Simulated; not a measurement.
Consider a 16-atom cell of (Ga,In)N started in the wurtzite structure, site fractions Ga 0.500, In 0.500, short-range order -0.33 in the first shell of the mixed sites (0 is random, a negative value favours unlike neighbours), space group Pna2_1 at the end, an ordered arrangement that its symmetry holds. Its start:

```
CELL_PARAMETERS angstrom
      6.78376     0.00000     0.00000
      0.00000     5.87259     0.00000
      0.00000     0.00000     5.49827
ATOMIC_POSITIONS crystal
  Ga 0.00049 0.32632 0.99934
  In 0.49941 0.33997 0.99958
  Ga 0.24951 0.82632 0.99934
  In 0.75059 0.83997 0.99958
  In 0.25059 0.16003 0.49958
  Ga 0.74951 0.17368 0.49934
  Ga 0.50049 0.67368 0.49934
  In 0.99941 0.66003 0.49958
  N  0.98450 0.31652 0.35746
  N  0.51463 0.35001 0.39561
  N  0.26550 0.81652 0.35746
  N  0.73537 0.85001 0.39561
  N  0.23537 0.14999 0.89561
  N  0.76550 0.18348 0.85746
  N  0.48450 0.68348 0.85746
  N  0.01463 0.64999 0.89561
```

The mixing enthalpy is taken against the end members in the wurtzite type, relaxed in the same cell and mesh.

These are PBE (plane waves to 420 eV, PAW) values and carry that method's errors. Scalar-relativistic, without spin–orbit coupling; PBE gaps are too small against experiment. Its k-point mesh 3×4×4, Fermi–Dirac width 0.01 eV.

| end member | weight | volume per atom (Å³) | PBE gap (eV) |
|---|---|---|---|
| GaN | 0.500 | 11.76 | 1.71 |
| InN | 0.500 | 16.07 | 0.00 |

Problem. Predict the alloy's volume, bond lengths, mixing enthalpy and gap.

Solution. The volume per atom is 13.74 Å³, the Ga–N bonds comes out as 1.977 Å on average, from 1.965 to 1.986 (16) and the In–N bonds comes out as 2.181 Å on average, from 2.169 to 2.192 (16). The mixing enthalpy per site of the mixed sublattice is 33 meV and the departure of the mean lattice parameter from Vegard's line is small, under 0.15 %. The PBE gap over the mesh and listed points off it comes out as 0.51 eV.
